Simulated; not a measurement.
**S on the 1x1 (110) surface of zinc-blende InP (cut with top plane In + P), one in a 1x1 cell, started at the site 'top P'**

Level of theory: PBE (plane waves to 420 eV, PAW).

Set-up: 11 atoms, 8.9 Å thick at the start under the adsorbate (thin: gaps and levels are the slab's own); mesh 6x4x1; 0.01 eV smearing; dipole correction on; 4 atoms held, the rest relaxed; held to the start's symmetry, so lower structures may exist; spin-polarised, no spin-orbit, no U, no dispersion correction. The starting moment vanished. At the end it is bonded to P. In PBE it is, or lies within 0.03 eV of, the lowest of the starts that converged.

| Quantity | Result |
|---|---|
| adsorption energy against ⅛ S8(g) | -0.15 eV |
| gap of the slab | none: filled and empty bands overlap by 0.40 eV on the k-mesh |
| highest filled level on the k-mesh, below the top vacuum level | 5.15 eV |
| change of the step from the bottom to the top vacuum level, against the clean slab | 0.57 eV |
| energy released by relaxation | 1.12 eV |
| height of the binding atom over the mean of the host atoms within 0.3 Å of the top one | 1.136 Å |
| magnetic moment of the cell | 0.00 μB |
| nearest host atoms of the binding atom | P at 2.07 Å, In at 3.42 Å, In at 3.46 Å |
| largest move of a host atom | 0.77 Å |
| note | in the relaxation the adsorbate left its starting site by 1.8 Å |
| cost | very roughly 21 core-minutes |

A negative adsorption energy means that the adsorbate is more stable on the surface than in its reference.
